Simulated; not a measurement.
# PbO2: strain along the normal

PbO2 (rutile, P4_2/mnm, 14.821 Å³/atom at rest, c along z) under an equal strain ε in the (001) plane with the normal axis free, as in a coherent film. PBE in a plane-wave DFT program (PAW, default set), 420 eV, 9×9×14 Γ-centred mesh, Fermi-Dirac smearing 0.05 eV; ions are relaxed within the symmetry of each cell.

Here s stands for strain and y for normal strain.

| strain (%) | normal strain (%) |
|---|---|
| -3.00 | ? |
| -1.20 | 1.07 |
| -0.60 | 0.52 |
| 0.00 | 0.00 |
| 0.60 | -0.49 |
| 1.20 | -0.95 |

### Question
Using a straight line, estimate the missing y at s = -3.00 from the other rows, showing the fit.

### Answer
Means: s 0, y 0.030. About the means, the sum of products is -3.0300 and the sum of squares of s is 3.6000; the slope is their ratio. Least squares gives y = 0.030 - 0.8417·s. Residuals (row less fit): 0.030, -0.015, -0.030, -0.015, 0.030; standard error 0.032 (degrees of freedom: 3). The slope, -0.84 ± 0.02, is the elastic response of the normal axis, −2C13/C33. At the withheld row, y = 0.030 - 0.8417 × (-3.0) = 2.555%. The calculation gives 2.92%, 0.365% above the prediction (9.4 % of the range of y in the table). The row lies outside the fitted rows, so this is an extrapolation. From the scatter of the fitted rows alone, a prediction at this place has a standard error of 0.062%, so the miss is 5.9 times that.

One order more, fitted to all 11 runs of the series, follows each within 0.01, so the miss is the next term of a smooth law. In a metal these values are sensitive to mesh and smearing; energies are taken to zero smearing, stresses follow the free energy. Rows are the converged runs of the series near zero and its far end; series whose fitted rows scatter by over a few per cent of the range, as at a crossing or softening among them, aren't shown in this form. Most that stay on the fit to the last digits aren't either.
